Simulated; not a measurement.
Base system: GaAs in the zinc blende structure (space group F-43m, No. 216; a = 5.659 Å). Axes: x, y, z lie along the cube axes.

The values are results of PBEsol, scalar-relativistic without spin-orbit coupling, not measurements.

Strains are applied to the cell and any free atomic positions relax; under biaxial strain the out-of-plane vector relaxes too.

One change was made to it. Results:

```csv
quantity,base,after
"pressure (mean of the normal stresses, compression positive)",0.0 kbar,9.2 kbar
"valley order (the lowest conduction-band minima on the path, energy above the VBM, named in the base's zone)","Γ 0.42 eV; L along ⟨111⟩ 0.92 eV; a point along ⟨100⟩, about 1.0 Å⁻¹ from Γ 1.32 eV","Γ 0.48 eV; L along [1-11] 0.88 eV; L along [111] 1.04 eV; a point along [100], about 1.0 Å⁻¹ from Γ 1.26 eV"
electron mass,0.025 mₑ (at Γ),"0.031 mₑ out of plane, 0.030 mₑ in plane (at Γ)"
"valence-band top at Γ (three highest levels, from the VBM)","0.00, 0.00, 0.00 eV","0.00, 0.00, -0.10 eV"
```

Q: Which change produced these results?
(A) biaxial strain −0.83 %, plane normal [111], relaxed out of plane
(B) biaxial strain −1.67 %, plane normal [111], relaxed out of plane
(C) biaxial strain −0.42 %, plane normal [111], relaxed out of plane

A: A, biaxial strain −0.83 %, plane normal [111], relaxed out of plane. For comparison, the valley order in the other runs: biaxial strain −1.67 %, plane normal [111], relaxed out of plane gives Γ 0.52 eV; L along [1-11] 0.84 eV; L along [111] 1.17 eV; a point along [100], about 1.0 Å⁻¹ from Γ 1.18 eV; biaxial strain −0.42 %, plane normal [111], relaxed out of plane gives Γ 0.45 eV; L along [1-11] 0.90 eV; L along [111] 0.98 eV; a point along [100], about 1.0 Å⁻¹ from Γ 1.29 eV.

The levels and masses belong to the bands next to the band gap. Masses are band curvatures over ±0.01 Å⁻¹ around the edge. No phonon test of stability was made.
